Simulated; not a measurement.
Several settings converged on TiSe (P6_3/mmc, 4 atoms in the cell)

```xyz
4
Lattice="3.4394 0.0000 0.0000 -1.7197 2.9786 0.0000 0.0000 0.0000 6.7854" Properties=species:S:1:pos:R:3 pbc="T T T"
Ti     0.0000     0.0000     0.0000
Ti     0.0000     0.0000     3.3927
Se     0.0000     1.9858     1.6964
Se     1.7197     0.9929     5.0891
```

Base method: LDA (PW92), default PAW files made with PBE (plane waves).

Base settings: basis.ecutwfc = 30.9 Ry; kpoints.mp_grid.grid = 11 11 5; hamiltonian.xc = lda; hamiltonian.pseudopotentials = {kind: paw} (the program's default PAW files); scf.occupations.method = gaussian; scf.occupations.width = 0.0073 Ry.

**Zone-centre phonons against the cutoff**

In this ladder: phonons.method = dfpt.

The mesh stays at the base's, so the ladder's end is converged at best in this setting alone.

Frequencies are those of the unrelaxed cell, without the LO-TO term of polar crystals.

Only quantities that move along the ladder and can be compared are tabulated.

| basis.ecutwfc | highest zone-centre frequency (cm⁻¹) | lowest optical frequency (cm⁻¹) |
|---|---|---|
| 15.4 Ry | 237.9 | 101.6 |
| 18.4 Ry | 264.7 | 155.6 |
| 21.7 Ry | 244.9 | 160.5 |
| 26.1 Ry | 244.2 | 159.6 |
| 30.9 Ry | 244.6 | 159.6 |
| 46.3 Ry | 244.6 | 159.6 |

Coarsest basis.ecutwfc that holds the highest zone-centre frequency within 5 cm⁻¹ of the last step, with all finer ones: 21.7 Ry; the step before is off by 20 cm⁻¹.

Coarsest basis.ecutwfc that holds the lowest optical frequency within 10 cm⁻¹ of the last step, with all finer ones: 18.4 Ry; the step before is off by 58 cm⁻¹.

**Zone-centre phonons against the mesh**

In this ladder: phonons.method = dfpt.

Frequencies are those of the unrelaxed cell, without the LO-TO term of polar crystals.

Only quantities that move along the ladder and can be compared are tabulated.

```csv
kpoints.mp_grid.grid,highest zone-centre frequency (cm⁻¹),lowest optical frequency (cm⁻¹)
3 3 2,265.5,51.7
4 4 2,241.0,157.6
5 5 2,234.8,159.6
6 6 3,251.6,162.0
7 7 3,255.3,160.8
11 11 5,244.6,159.6
16 16 7,243.4,159.7
20 20 9,241.4,159.7
```

Coarsest kpoints.mp_grid.grid that holds the highest zone-centre frequency within 5 cm⁻¹ of the last step, with all finer ones: 11 11 5; the step before is off by 14 cm⁻¹.

Coarsest kpoints.mp_grid.grid that holds the lowest optical frequency within 5 cm⁻¹ of the last step, with all finer ones: 4 4 2; the step before is off by 110 cm⁻¹.

On the base run: the starting cell comes from a database of computed structures (which also holds hypothetical and non-ambient phases and stackings), without a prior relaxation at this level. Its lattice was rescaled by up to half a per cent. Spin polarisation is off, so a magnetic state, if there is one, cannot be reached. In the base run, with a pressure of about -9 GPa the cell is away from its equilibrium volume at this level.

Keys are those of the program.
